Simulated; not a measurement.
**Bi2Te2Se, pressure series**

Consider Bi$_{2}$Te$_{2}$Se (space group R-3m, No. 166; a = 4.304 Å, c = 30.843 Å (hexagonal axes); relaxed at zero pressure from a computed database's structure, its experimental status unchecked).

Cell and atoms are relaxed at each pressure.

Computed with plane-wave PAW DFT at the r2SCAN+rVV10 level (unnamed code 500 eV), spin-orbit coupling left out.

| variant | width of the top valence band | density | hole mass |
|---|---|---|---|
| base | 1.38 eV | 7.57 g/cm³ | 0.19 mₑ along c, 0.17 mₑ across (at Γ) |
| pressure −1 GPa | 1.05 eV | 7.21 g/cm³ | 0.29 mₑ along c, 0.87 mₑ across (at Γ) |
| pressure 0.3 GPa | 1.43 eV | 7.65 g/cm³ | 0.17 mₑ along c, 0.14 mₑ across (at Γ) |
| pressure 0.7 GPa | 1.49 eV | 7.74 g/cm³ | 0.15 mₑ along c, 0.12 mₑ across (at Γ) |
| pressure 1.5 GPa | 1.58 eV | 7.91 g/cm³ | 0.12 mₑ along c, 0.092 mₑ across (at Γ) |
| pressure 3 GPa | 1.78 eV | 8.16 g/cm³ | 0.084 mₑ along c, 0.064 mₑ across (at Γ) |
| pressure 5 GPa | 2.04 eV | 8.45 g/cm³ | 0.057 mₑ along c, 0.044 mₑ across (at Γ) |
| pressure 7.5 GPa | 2.31 eV | 8.76 g/cm³ | – |
| pressure 10 GPa | 2.55 eV | 9.03 g/cm³ | – |

Spin-orbit coupling, missing from these scalar runs, inverts the bands at Γ in Bi$_{2}$Te$_{2}$Se, a topological insulator. The hole masses at Γ and their fall with pressure therefore describe the scalar bands, not the real material. The levels and masses belong to the bands next to the band gap. Load acts through the strain it causes; cell and atoms are relaxed under it. Effective masses come from finite differences of ±0.01 Å⁻¹. Stability against distortions was not tested. Competing high-pressure phases were not computed.
